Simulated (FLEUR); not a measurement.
A self-consistent single point of CdSe (F-43m, 2 atoms in the cell) with FLEUR.

Method of the run: LDA (Perdew-Zunger), all-electron FLAPW (FLEUR), scalar-relativistic valence in FLEUR.

```
CdSe
1.0
    0.00000     3.09545     3.09545
    3.09545     0.00000     3.09545
    3.09545     3.09545     0.00000
Cd Se
1 1
Direct
  0.00000   0.00000   0.00000
  0.75000   0.75000   0.75000
```

Reference input (self-consistent single point, DFT, PBE, all-electron FLAPW (FLEUR), scalar-relativistic valence): Kmax = 4.2 1/bohr; GmaxXC = 16.8 1/bohr; xcFunctional = pbe; jspins = 1; l_soc = F; mode = hist; fermiSmearingEnergy = 0.0001 Htr; mesh (inpgen div1-3) = 6 6 6; inpgen gamma flag = true; Gmax = 16.8 1/bohr; numbands = 0; maxIterBroyd = 99. This run's input differs from it in these lines:

```diff
@@ -14,2 +14,3 @@
 &comp jspins=1 /
+&exco xctyp='pz' /
 &kpt div1=6 div2=6 div3=6 gamma=t /
@@ -26,3 +27,3 @@
       <coreElectrons ctail="T" frcor="F" kcrel="0" coretail_lmax="0"/>
-      <xcFunctional name="pbe" relativisticCorrections="F"/>
+      <xcFunctional name="pz" relativisticCorrections="F"/>
       <magnetism jspins="1"/>
```

Output (repeated stretches shortened):

```
 Iteration:     1   Distance:       5.73094067 me/bohr^3
 Iteration:     2   Distance:       5.17295358 me/bohr^3
 Iteration:     3   Distance:       2.99459838 me/bohr^3
 Iteration:     4   Distance:       1.03414459 me/bohr^3
 Iteration:     5   Distance:       0.82976508 me/bohr^3
   [... 5 lines left out ...]
 Iteration:    11   Distance:       0.00086954 me/bohr^3
 Iteration:    12   Distance:       0.00020282 me/bohr^3
 Iteration:    13   Distance:       0.00010205 me/bohr^3
 Iteration:    14   Distance:       0.00000490 me/bohr^3
 Run finished successfully
 Stop message:
   Structural relaxation: Done

[file out, last iteration]
             iter=     15
[...]
          total density-effective poten   -1.3109479181E+04
          total charge density-energy d   -2.3448825431E+02
 Updated energy parameters for spin:           1
[...]
 fermi energy and band-weighting factors:
    0.549069    0.549069    0.549069

[...]
FERMIE:
          first approx. to ef    (T=0)  :   0.117219 htr   (energy of the highest occ. eigenvalue)
          number of occ. states  (T=0)  :        272
          first approx. to seigv (T=0)  : -31.033154 htr
          sum of weights of occ. states :  17.000000
          sum of semicore charge        :   0.000000 e
FERHIS:  Fermi-Energy by histogram:
          bandgap                     :   0.008524 htr
   [... lines left out ...]
          charge neutrality (T=0)     :   0.000000    (zero if the highest occ. eigenvalue is "entirely" occupied)
 Direct bandgap for spin            1 :    8.5243921921961119E-003  Htr
 ---->    free energy=                     -8018.1262065179 htr
   [... lines left out ...]
      extrapolation for T->0
 ---->    total electron energy=           -8018.1262065179 htr
 ***** TOTAL FORCES ON ATOMS *****
 TOTAL FORCE FOR ATOM TYPE=  1  X=  0.000   Y=  0.000   Z=  0.000
                       FX_TOT= 0.000000 FY_TOT= 0.000000 FZ_TOT= 0.000000
 TOTAL FORCE FOR ATOM TYPE=  2  X= -2.925   Y= -2.925   Z= -2.925
                       FX_TOT= 0.000000 FY_TOT= 0.000000 FZ_TOT= 0.000000
 Structural relaxation: Done
```

The run converged in 14 iterations. FLEUR gives forces in its relaxation mode, with a further iteration, so its stop message speaks of a relaxation. Against the reference run the gap on the mesh goes from 0.512 to 0.232 eV.

The starting cell comes from a database of computed structures (which also holds hypothetical and non-ambient phases and stackings), without a prior relaxation at this level. Its lattice was rescaled by a random factor within 2.5 % of one. Values depend on the basis (sphere radii, cutoffs, local orbitals), which need not be converged.

Cost on one core of a shared machine: roughly 40 s.
